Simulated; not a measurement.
V_O+Gd_Hf+Gd_Hf in metastable polar orthorhombic HfO2 (the name describes the start): one set of geometries, relaxed with PBE, evaluated (PAW, plane waves to 420 eV, 500 eV under r2SCAN) with PBE, r2SCAN.

Cell and caveats: 96-site cell; 2×2×2 shifted k-points; start: the O(1) site; Hf 2.04 Å away; Hf 2.15 Å away; charged states image-corrected; no spin–orbit coupling; no Hubbard U; energies good to tenths of an eV; relaxed from one start, so a lower configuration may exist; flagged in the runs: a host whose relaxation on this sampling wasn't shown to rest.

| quantity | PBE | r2SCAN |
|---|---|---|
| host gap (eV) | 4.36 | 4.88 |
| ε(0/−1) above the VBM (eV) | 3.00 | 3.18 |
| neutral formation energy against hcp Gd, ferromagnetic, hcp Hf, O2 molecule in a box (eV) | 5.04 | 5.59 |
| largest moment on one atom at charge 0 (μB) | 6.75 | 6.82 |

PBE narrows the gap by 0.52 eV against r2SCAN, the highest level run, and puts the level shown 0.18 eV lower above the valence-band maximum (from the rounded values).

The program is a first-principles code.
